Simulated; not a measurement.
The reference is Li₂S in the anti-fluorite structure (space group Fm-3m, No. 225; a = 5.655 Å). Axes: x, y, z lie along the cube axes.

Method: PBEsol, no spin-orbit coupling.

Base values:

| Quantity | Value |
|---|---|
| Valley order | X along ⟨100⟩ 3.20 eV; Γ 4.21 eV |
| Volume per atom | 15.07 Å³ |
| Valence-band top at Γ | 0.00, 0.00, 0.00 eV |

One thing is altered: compressive biaxial strain of 1.00 % in the plane normal to [001], as in epitaxy on a mismatched substrate; the out-of-plane cell vector and the atoms relax.

### Question
What happens to the valley order?

### Answer
The valley order (the lowest conduction-band minima on the path, energy above the VBM, named in the base's zone) becomes X along [100] 3.15 eV; X along [001] 3.22 eV; Γ 4.27 eV (base: X along ⟨100⟩ 3.20 eV; Γ 4.21 eV).

### Question
Predict the new volume per atom.

### Answer
The volume per atom falls by 0.23 Å³ to 14.84 Å³.

### Question
Predict the new in-plane stress.

### Answer
The mean in-plane stress (compression positive) amounts to +1.0 GPa.

### Question
Estimate the effect on the valence-band top at Γ.

### Answer
The valence-band top at Γ (three highest levels, from the VBM) becomes 0.00, 0.00, -0.05 eV (base: 0.00, 0.00, 0.00 eV).

The levels and masses belong to the bands next to the band gap. No phonon test of stability was made.
